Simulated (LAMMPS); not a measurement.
Molecular dynamics of a melt made from Cu (fcc) with 25 % of Cu sites Ni, 4000 atoms, at 1670 K and 0 GPa, brought to that temperature within a few picoseconds.

Method: classical MD, pair style eam, the elements' _smf7.eam files (smf7) (LAMMPS).

```csv
angle (°),"probability per degree, Cu-Cu-Ni","probability per degree, Ni-Cu-Ni","probability per degree, Cu-Cu-Cu"
31.50,0.0000,0.0000,0.0000
34.50,0.0000,0.0000,0.0001
37.50,0.0004,0.0006,0.0008
40.50,0.0020,0.0036,0.0030
43.50,0.0053,0.0087,0.0064
46.50,0.0091,0.0137,0.0095
49.50,0.0116,0.0162,0.0120
52.50,0.0133,0.0171,0.0133
55.50,0.0137,0.0172,0.0130
58.50,0.0132,0.0152,0.0125
61.50,0.0118,0.0117,0.0115
64.50,0.0098,0.0086,0.0096
67.50,0.0085,0.0071,0.0087
70.50,0.0076,0.0061,0.0077
73.50,0.0070,0.0050,0.0071
76.50,0.0064,0.0056,0.0069
79.50,0.0066,0.0056,0.0069
82.50,0.0067,0.0055,0.0072
85.50,0.0073,0.0063,0.0076
88.50,0.0078,0.0072,0.0079
91.50,0.0084,0.0071,0.0085
94.50,0.0091,0.0080,0.0090
97.50,0.0098,0.0096,0.0096
100.5,0.0101,0.0103,0.0097
103.5,0.0104,0.0098,0.0101
106.5,0.0106,0.0095,0.0101
109.5,0.0103,0.0098,0.0097
112.5,0.0101,0.0094,0.0095
115.5,0.0094,0.0085,0.0092
118.5,0.0087,0.0080,0.0085
121.5,0.0080,0.0072,0.0080
124.5,0.0078,0.0069,0.0076
127.5,0.0073,0.0066,0.0072
130.5,0.0067,0.0063,0.0067
133.5,0.0064,0.0058,0.0065
136.5,0.0063,0.0058,0.0061
139.5,0.0056,0.0048,0.0057
142.5,0.0053,0.0051,0.0055
145.5,0.0050,0.0049,0.0050
148.5,0.0047,0.0048,0.0048
151.5,0.0045,0.0045,0.0046
154.5,0.0043,0.0042,0.0041
157.5,0.0039,0.0036,0.0037
160.5,0.0032,0.0033,0.0032
163.5,0.0027,0.0027,0.0027
166.5,0.0023,0.0022,0.0022
169.5,0.0018,0.0018,0.0017
172.5,0.0014,0.0012,0.0013
175.5,0.0007,0.0006,0.0008
178.5,0.0003,0.0002,0.0003
```

Main features:
- state found: liquid
- most common Cu-Cu-Ni angle: in the 3° bin centred on 55.5° (mean of all 96°)
- most common Ni-Cu-Ni angle: in the 3° bin centred on 55.5° (mean of all 93°)
- most common Cu-Cu-Cu angle: in the 3° bin centred on 52.5° (mean of all 96°)

Caution: a run this short can hold a crystal over, or a liquid under, the potential's melting point.
